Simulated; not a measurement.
```
CELL_PARAMETERS angstrom
      2.86725     0.00000     0.00000
     -1.43363     2.48311     0.00000
      0.00000     0.00000    35.81900
ATOMIC_POSITIONS crystal
  W  0.33333 0.66667 0.25035
  C  0.66667 0.33333 0.28856
  W  0.33333 0.66667 0.32878
  C  0.66667 0.33333 0.36856
  W  0.33333 0.66667 0.40832
  C  0.66667 0.33333 0.44848
  W  0.33333 0.66667 0.48695
  Ag 0.00000 0.00000 0.55458
  Ag 0.66667 0.33333 0.62018
  Ag 0.33333 0.66667 0.68579
  Ag 0.00000 0.00000 0.75221
```

All values below come from PBE+D3(BJ) (plane waves to 420 eV, PAW). Scalar-relativistic, without spin–orbit coupling; with elements this heavy it can move edges by tenths of an eV. Its k-point mesh 18×18×1, Fermi–Dirac width 0.05 eV. A dipole correction is on.

Name the layers and their stacking, and give its binding.

Ag-slab (1×1) on WC-type WC(0001), W-ended-slab (1×1), started at antiparallel, no shift (facing atoms over hollows or bridges; layers strained to one cell); the local minimum reached from a spacing of 2.2 Å, and another start can end elsewhere.
| Property | Result |
|---|---|
| step of the vacuum level across the stack (top less bottom) | -0.43 eV |
| in-plane strain of Ag-slab against the same thin slab relaxed alone | +0.2 % |
| interaction energy of the frozen layers | -232.7 meV/Å² |
| interaction energy without the D3 term at this geometry | -143.9 meV/Å² |
| work functions of the lower and upper faces | 4.85 and 4.42 eV |
